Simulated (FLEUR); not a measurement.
A self-consistent single point of NaYS₂ (R-3m, 4 atoms in the cell) with FLEUR.

Level of theory: FLEUR with LDA (Vosko-Wilk-Nusair), all-electron FLAPW (FLEUR), scalar-relativistic valence.

The change in words: lattice scaled by 0.98. Reference geometry:
```
CELL_PARAMETERS angstrom
      1.98776     1.14763     6.60086
     -1.98776     1.14763     6.60086
      0.00000    -2.29527     6.60086
ATOMIC_POSITIONS crystal
  Na 0.00000 0.00000 0.00000
  Y  0.50000 0.50000 0.50000
  S  0.24292 0.24292 0.24292
  S  0.75708 0.75708 0.75708
```

Reference input (self-consistent single point, DFT, LDA (Vosko-Wilk-Nusair), all-electron FLAPW (FLEUR), scalar-relativistic valence): Kmax = 4.2 1/bohr; GmaxXC = 14.7 1/bohr; xcFunctional = vwn; jspins = 1; l_soc = F; mode = hist; fermiSmearingEnergy = 0.0001 Htr; mesh (inpgen div1-3) = 7 7 7; inpgen gamma flag = false; Gmax = 14.7 1/bohr; numbands = 0; maxIterBroyd = 40. This run's input differs from it in these lines:

```diff
@@ -3,6 +3,6 @@
 &input film=f /
-0.2844316433 0.1642166859 0.9445271411
--0.2844316433 0.1642166859 0.9445271411
-0.0000000000 -0.3284333717 0.9445271411
-13.2064151931
+0.2844316500 0.1642166506 0.9445271452
+-0.2844316500 0.1642166506 0.9445271452
+0.0000000000 -0.3284334185 0.9445271249
+12.9422873261
 1.0 1.0 1.0
@@ -46,5 +46,5 @@
          <bravaisMatrix>
-            <row-1>    3.7563223754755195     2.1687137356302904    12.4738175865183472</row-1>
-            <row-2>   -3.7563223754755195     2.1687137356302904    12.4738175865183472</row-2>
-            <row-3>    0.0000000000000000    -4.3374274699399393    12.4738175865183472</row-3>
+            <row-1>    3.6811961389367109     2.1253390757949724    12.2243417004793749</row-1>
+            <row-2>   -3.6811961389367109     2.1253390757949724    12.2243417004793749</row-2>
+            <row-3>    0.0000000000000000    -4.2506796697202480    12.2243414377509421</row-3>
          </bravaisMatrix>
```

Output, abridged:

```
 Iteration:     1   Distance:       7.25965456 me/bohr^3
 Iteration:     2   Distance:       6.49434550 me/bohr^3
 Iteration:     3   Distance:       2.69437551 me/bohr^3
 Iteration:     4   Distance:       1.40900797 me/bohr^3
 Iteration:     5   Distance:       0.55337532 me/bohr^3
   [... 7 lines left out ...]
 Iteration:    13   Distance:       0.00023072 me/bohr^3
 Iteration:    14   Distance:       0.00004675 me/bohr^3
 Iteration:    15   Distance:       0.00004100 me/bohr^3
 Iteration:    16   Distance:       0.00000824 me/bohr^3
 Reset of history
 Run finished successfully
 Stop message:
   Structural relaxation: new displacements generated

[file out, last iteration]
             iter=     17
[...]
          total density-effective poten   -6.9734827953E+03
          total charge density-energy d   -1.6850933288E+02
 Updated energy parameters for spin:           1
[...]
 fermi energy and band-weighting factors:
    0.504310

[...]
FERMIE:
          first approx. to ef    (T=0)  :   0.171644 htr   (energy of the highest occ. eigenvalue)
          number of occ. states  (T=0)  :        704
          first approx. to seigv (T=0)  : -13.115548 htr
          sum of weights of occ. states :  16.000000
          sum of semicore charge        :   0.000000 e
FERHIS:  Fermi-Energy by histogram:
          bandgap                     :   0.076697 htr
   [... lines left out ...]
          charge neutrality (T=0)     :   0.000000    (zero if the highest occ. eigenvalue is "entirely" occupied)
 Direct bandgap for spin            1 :   0.10796992343641154       Htr
 ---->    free energy=                     -4339.9608423854 htr
   [... lines left out ...]
 TOTAL FORCE FOR ATOM TYPE=  1  X=  0.000   Y=  0.000   Z=  0.000
                       FX_TOT= 0.000000 FY_TOT= 0.000000 FZ_TOT= 0.000000
 TOTAL FORCE FOR ATOM TYPE=  2  X=  0.000   Y=  0.000   Z= 18.337
                       FX_TOT= 0.000000 FY_TOT= 0.000000 FZ_TOT= 0.000000
 TOTAL FORCE FOR ATOM TYPE=  3  X=  0.000   Y=  0.000   Z=  8.909
                       FX_TOT= 0.000000 FY_TOT= 0.000000 FZ_TOT= 0.002551
```

The run converged in 16 iterations. FLEUR gives forces in its relaxation mode, with a further iteration, so its stop message speaks of a relaxation. Against the reference run the free energy goes down by 14.1 meV/atom, the largest force goes from 0.242 to 0.131 eV/Å and the gap on the mesh goes from 2.169 to 2.087 eV.

The starting cell comes from a database of computed structures (which also holds hypothetical and non-ambient phases and stackings), without a prior relaxation at this level. For this run, on top of that: lattice scaled by 0.98. Values depend on the basis (sphere radii, cutoffs, local orbitals), which need not be converged.

Cost on one core of a shared machine: roughly 6 min.
